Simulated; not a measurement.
The structure below was relaxed with PBE (plane waves to 420 eV, PAW, spin-orbit coupling left out), earlier PAW set.

```xyz
8
Lattice="2.1462 1.2391 14.0099 -2.1462 1.2391 14.0099 0.0000 -2.4782 14.0099" Properties=species:S:1:pos:R:3 pbc="T T T"
Sn     0.0000     0.0000    32.9655
Si     0.0000     0.0000    22.1944
Si     0.0000     0.0000    11.6931
Sn     0.0000     0.0000     1.4391
Si     0.0000     0.0000    19.8352
Sn     0.0000     0.0000     9.0642
Sn     0.0000     0.0000    40.5906
Si     0.0000     0.0000    30.3366
```

Task: Find the space group and the Wyckoff positions.

Result: Space group R-3m, hexagonal axes (No. 166); a = 4.2924 Å, b = 4.2924 Å, c = 42.0297 Å, α = 90.00°, β = 90.00°, γ = 120.00°

| atom | site | symmetry | x | y | z |
|---|---|---|---|---|---|
| Sn | 6c | 3m | 0.0000 | 0.0000 | 0.2157 |
| Si | 6c | 3m | 0.0000 | 0.0000 | 0.4719 |
| Si | 6c | 3m | 0.0000 | 0.0000 | 0.2782 |
| Sn | 6c | 3m | 0.0000 | 0.0000 | 0.0342 |

Task: Describe the coordination.

Result: The crystal has 24 atoms in its conventional cell. Lattice parameters: a = 4.2924 Å, b = 4.2924 Å, c = 42.0297 Å, α = 90.00°, β = 90.00°, γ = 120.00°. Sn1 is coordinated by 4 Si at 2.629 Å (tetrahedral). Si1 has 1 Si at 2.359 Å and 3 Sn at 2.630 Å (tetrahedral). Si2 is surrounded by 4 Sn at 2.629 Å (tetrahedral). Sn2 sees 3 Si at 2.629 Å and 1 Sn at 2.878 Å (tetrahedral). (Neighbours: up to the widest gap in distance over summed covalent radii, below 1.35, at either atom; cation-cation and far metal-metal contacts left out.)

Each cell is one ordered arrangement of few atoms, which overstates ordering effects compared with a random alloy. No phonon test of stability was made. The cell was made from Sn by this change: x(Si) = 0.5, 8 atoms, R-3m.

The program is an electronic-structure code.
